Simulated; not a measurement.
Start of a relaxation of Zn(O,S) alloy cell Zn36O7S29 (wurtzite start), prepared with a machine-learned potential:

```
CELL_PARAMETERS angstrom
     11.22231     0.00019     0.00098
     -5.61099     9.71926    -0.00102
      0.00107    -0.00067    12.24110
ATOMIC_POSITIONS crystal
  Zn 0.10846 0.21908 0.00513
  Zn 0.09852 0.19641 0.50638
  Zn 0.08418 0.54024 0.98731
  Zn 0.10708 0.55216 0.50490
  Zn 0.11113 0.89200 0.00479
  Zn 0.09830 0.90412 0.48253
  Zn 0.44124 0.21889 0.02413
  Zn 0.41680 0.20853 0.49208
  Zn 0.44280 0.55301 0.99804
  Zn 0.44516 0.55357 0.49849
  Zn 0.44548 0.89265 0.99767
  Zn 0.44660 0.89303 0.49905
  Zn 0.79220 0.24557 0.99355
  Zn 0.79248 0.20959 0.51764
  Zn 0.79244 0.54206 0.99284
  Zn 0.79119 0.58194 0.49292
  Zn 0.78239 0.89411 0.00201
  Zn 0.80511 0.90320 0.48665
  Zn 0.24639 0.12577 0.27164
  Zn 0.20677 0.12366 0.74075
  Zn 0.21917 0.44205 0.25229
  Zn 0.20631 0.41385 0.73839
  Zn 0.22067 0.77670 0.25046
  Zn 0.22079 0.78141 0.74705
  Zn 0.54633 0.12658 0.24577
  Zn 0.58273 0.12831 0.74062
  Zn 0.54389 0.41886 0.24238
  Zn 0.55543 0.44044 0.74976
  Zn 0.55687 0.77897 0.25067
  Zn 0.55911 0.77963 0.74746
  Zn 0.89034 0.11430 0.28149
  Zn 0.90298 0.13534 0.73105
  Zn 0.88678 0.44140 0.25418
  Zn 0.87447 0.41705 0.76028
  Zn 0.88919 0.77794 0.27326
  Zn 0.89048 0.77935 0.74759
  S  0.11046 0.21320 0.19984
  O  0.10229 0.21581 0.67429
  S  0.10705 0.55280 0.18077
  S  0.10111 0.54354 0.69457
  S  0.11395 0.90048 0.19942
  S  0.11157 0.89866 0.67459
  O  0.43684 0.21732 0.19564
  S  0.43770 0.21674 0.68074
  S  0.44354 0.54955 0.18831
  S  0.43842 0.54909 0.68778
  S  0.44565 0.89657 0.18841
  S  0.45019 0.89722 0.68848
  S  0.77642 0.21801 0.18889
  O  0.78788 0.22413 0.68550
  S  0.77682 0.55526 0.18738
  S  0.78282 0.55082 0.68428
  S  0.78690 0.89646 0.19745
  S  0.78754 0.90226 0.67744
  O  0.21048 0.11066 0.43927
  S  0.22580 0.11540 0.93605
  S  0.21249 0.42730 0.44433
  S  0.21413 0.43924 0.93056
  S  0.21519 0.78136 0.44124
  S  0.21524 0.77266 0.93658
  S  0.56435 0.12123 0.43920
  S  0.56302 0.12373 0.93488
  S  0.55722 0.44010 0.43263
  S  0.55970 0.43756 0.94336
  S  0.56817 0.78399 0.43967
  S  0.55848 0.77927 0.93750
  O  0.89819 0.11171 0.45049
  S  0.89043 0.11890 0.92530
  S  0.88154 0.43664 0.44545
  O  0.88536 0.43797 0.92974
  O  0.89468 0.78998 0.43890
  S  0.88813 0.77262 0.93785
```

Level of theory: PBE (plane waves to 420 eV, PAW). No spin–orbit coupling. Its k-point mesh 2×2×2, Fermi–Dirac width 0.01 eV.

Held fixed: nothing of the cell; free forces relaxed under 0.03 eV/Å.

### Question
What does it relax into, and how much energy is released?

### Answer
The energy falls by 0.226 eV, and the end has space group P1.

```
CELL_PARAMETERS angstrom
     11.20273     0.00249     0.00449
     -5.59921     9.70132     0.00058
      0.00490     0.00356    12.20699
ATOMIC_POSITIONS crystal
  Zn 0.10789 0.21976 0.01148
  Zn 0.10173 0.20081 0.50515
  Zn 0.08564 0.53959 0.98291
  Zn 0.10964 0.55508 0.50508
  Zn 0.11097 0.89234 0.00686
  Zn 0.10091 0.90207 0.48182
  Zn 0.44099 0.21992 0.02437
  Zn 0.41699 0.20912 0.49630
  Zn 0.44164 0.55357 0.99487
  Zn 0.44630 0.55338 0.49582
  Zn 0.44609 0.89268 0.99379
  Zn 0.44512 0.89060 0.49530
  Zn 0.79169 0.24399 0.99732
  Zn 0.78922 0.21254 0.51829
  Zn 0.79205 0.54168 0.99261
  Zn 0.79036 0.58197 0.49416
  Zn 0.78338 0.89551 0.00475
  Zn 0.80056 0.89900 0.48661
  Zn 0.24436 0.12430 0.26935
  Zn 0.20628 0.12246 0.74532
  Zn 0.21938 0.44520 0.25135
  Zn 0.20784 0.41350 0.73736
  Zn 0.22060 0.77274 0.24561
  Zn 0.22090 0.78359 0.74577
  Zn 0.54712 0.12552 0.24616
  Zn 0.58264 0.12676 0.74205
  Zn 0.54563 0.42216 0.24088
  Zn 0.55378 0.43980 0.75052
  Zn 0.55483 0.77813 0.24619
  Zn 0.55892 0.77890 0.74458
  Zn 0.88930 0.11578 0.28400
  Zn 0.90269 0.13201 0.73559
  Zn 0.88840 0.44209 0.25665
  Zn 0.87659 0.42072 0.75844
  Zn 0.88743 0.77540 0.26918
  Zn 0.89003 0.77991 0.75037
  S  0.11061 0.21621 0.20234
  O  0.10429 0.21654 0.67837
  S  0.10535 0.55092 0.17780
  S  0.10457 0.54591 0.69482
  S  0.11479 0.89776 0.19951
  S  0.10906 0.89784 0.67557
  O  0.43995 0.21929 0.19470
  S  0.43719 0.21678 0.68513
  S  0.44249 0.55052 0.18515
  S  0.43989 0.54997 0.68630
  S  0.44535 0.89626 0.18452
  S  0.45001 0.89623 0.68593
  S  0.77761 0.22021 0.19027
  O  0.78678 0.22308 0.68857
  S  0.77820 0.55361 0.18726
  S  0.77999 0.55253 0.68746
  S  0.78543 0.89686 0.19803
  S  0.78650 0.89983 0.67844
  O  0.21500 0.11017 0.43936
  S  0.22342 0.11503 0.93987
  S  0.21505 0.43277 0.44292
  S  0.21461 0.43628 0.93049
  S  0.21645 0.77912 0.43666
  S  0.21579 0.77479 0.93584
  S  0.55981 0.11770 0.43886
  S  0.56322 0.12348 0.93669
  S  0.55633 0.43979 0.43181
  S  0.55920 0.43908 0.94279
  S  0.56472 0.78156 0.43602
  S  0.56023 0.78007 0.93537
  O  0.89597 0.10978 0.45134
  S  0.89213 0.11937 0.92954
  S  0.88517 0.43994 0.44558
  O  0.88519 0.43803 0.93138
  O  0.89317 0.78646 0.43643
  S  0.88860 0.77364 0.94000
```
